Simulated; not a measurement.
A periodic model of amorphous Si10Al16O44: The frame is taken from the quench, at a set temperature of 300 K (mean kinetic temperature of the stretch 318 K), run with the CHGNet potential and a short-range wall. O atoms were pushed apart under 1.9 Å during the dynamics, to hinder bonds among them. The volume is set by the preparation, not predicted. It is a model cell: composition and starting density were chosen by hand, and all elements were melted together. The stretch lasted under a few ps.

```xyz
70
Lattice="9.5863 0.0000 0.0000 0.0000 9.5863 0.0000 0.0000 0.0000 9.5863" Properties=species:S:1:pos:R:3 pbc="T T T"
Si     2.2705     4.4480     5.7202
Si     2.0509     3.9266     0.5041
Si     4.3980     6.2322     7.1792
Si     6.5888     6.1082     4.9987
Si     9.1840     7.2880     1.3554
Si     2.3524     0.7337     0.8860
Si     7.0211     8.7413     8.2271
Si     3.8873     9.0007     5.5206
Si     4.0865     6.2376     0.8344
Si     5.4123     0.1632     0.9410
Al     6.8599     4.0734     6.9766
Al     8.8483     6.4917     7.8383
Al     0.8364     5.2918     3.0768
Al     6.6686     0.8684     5.6172
Al     8.8467     3.4151     1.9271
Al     6.7224     5.1906     2.5217
Al     1.7701     1.6740     5.8012
Al     4.9036     7.7361     2.9360
Al     8.9277     8.1921     5.3457
Al     6.8078     2.9149     0.0736
Al     0.0025     0.4456     3.5044
Al     0.0878     3.4002     7.9365
Al     8.2850     0.7508     0.8892
Al     2.0567     8.0939     2.9880
Al     0.4311     9.5516     7.9652
Al     8.9763     3.1556     4.9929
O      0.5001     1.6553     7.1724
O      8.3252     4.6950     7.7133
O      0.1413     7.9971     7.0442
O      8.1972     6.1162     2.0541
O      3.4791     8.1635     4.1133
O      4.2235     7.7956     6.6960
O      6.5202     4.6891     4.2249
O      8.1376     6.6524     5.3636
O      1.7481     0.1283     2.3361
O      0.5330     1.8106     4.5778
O      8.4398     9.4787     8.8800
O      2.9555     2.9708     5.7690
O      0.6068     8.4337     4.1359
O      5.8780     5.5404     6.5191
O      5.9755     8.6427     9.4945
O      1.4759     4.1724     8.6209
O      1.0149     6.8492     2.1806
O      5.6291     9.2756     2.4644
O      5.9660     3.4965     8.2548
O      7.0646     3.7283     1.5995
O      8.0378     0.0615     4.6900
O      3.4055     7.5562     1.5282
O      6.6050     0.3176     7.2233
O      2.1380     5.2629     4.2894
O      5.8580     7.2820     4.3394
O      8.9437     1.6820     2.2740
O      2.1435     2.3223     0.9363
O      7.2987     7.2661     7.8880
O      3.0474     5.5210     6.6552
O      3.2721     4.8381     1.0612
O      5.1090     0.3645     5.0729
O      6.5289     1.3517     0.8392
O      0.8285     4.2470     1.6042
O      8.7439     8.8347     1.8202
O      0.7102     3.9940     6.0710
O      9.0986     4.2075     3.5892
O      1.5537     0.0985     9.2788
O      4.3822     6.2428     8.8242
O      9.5646     6.8545     9.4136
O      2.4355     0.1387     6.0719
O      8.5990     2.6526     9.4764
O      7.3695     2.7042     5.7182
O      5.4370     6.2163     1.8636
O      3.9306     0.6797     0.5091
```

All values below come from PBE, scalar-relativistic without spin-orbit coupling (plane waves to 420 eV, PAW). Sampling: the zone centre alone; Fermi-Dirac width 0.02 eV; no spin polarisation.

### Question
What static pressure (without the ions' kinetic part) does the frame have on this sampling and cutoff?

### Answer
0.34 GPa

### Question
Which atoms bear the largest forces, and how large is the r.m.s. force component?

### Answer
O66 (3.25 eV/Å along [0.84, -0.50, -0.22]), Si7 (3.17 eV/Å along [-0.07, 0.82, 0.57]), Si4 (2.98 eV/Å along [0.70, -0.14, 0.70]), Si2 (2.54 eV/Å along [-0.44, -0.72, 0.53]), O61 (2.31 eV/Å along [-0.91, 0.12, 0.40]), O53 (2.29 eV/Å along [0.12, 0.97, -0.20]), O45 (2.23 eV/Å along [-0.21, -0.51, 0.84]), Si8 (2.05 eV/Å along [-0.72, -0.22, 0.66]). The r.m.s. component is 0.82 eV/Å.
